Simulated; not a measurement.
## TeO2 with two functionals, tensor shear ε_xz = −1.53 %

Start from TeO₂ (space group P2_12_12_1, No. 19; a = 4.996 Å, b = 4.999 Å, c = 7.653 Å). Axes: x, y, z lie along a, b, c of the conventional cell.

(Cell as relaxed with PBE.)

Levels (PAW, earlier PAW set): PBE (420 eV, no SOC); r2SCAN (500 eV, no spin-orbit coupling).

Each level relaxes its own structure.

```csv
base,PBE,r2SCAN
volume per atom,15.93 Å³,15.08 Å³
band gap,2.90 eV,3.52 eV
```

Perturbation: a pure shear with ε_xz = ε_zx = -0.0153; the atoms relax in the strained cell.

```tsv
quantity	PBE	r2SCAN
band gap	2.89 eV	___
smallest direct gap	2.95 eV	___
pressure (mean of the normal stresses, compression positive)	0.00 GPa	___
largest internal atomic displacement	0.051 Å	___
```

Q: What does r2SCAN give?

A: 
- band gap, r2SCAN: 3.51 eV
- smallest direct gap, r2SCAN: 3.56 eV
- pressure (mean of the normal stresses, compression positive), r2SCAN: -0.02 GPa
- largest internal atomic displacement, r2SCAN: 0.067 Å

PBE's band gap lies 0.62 eV below r2SCAN's; PBE's smallest direct gap lies 0.61 eV below r2SCAN's; PBE's largest internal atomic displacement lies 0.016 Å below r2SCAN's. Neither level is exact; r2SCAN is the comparison here, not a measurement.

With Te present, leaving out spin-orbit coupling can change the band edges. Whether these cells are dynamically stable was not tested.
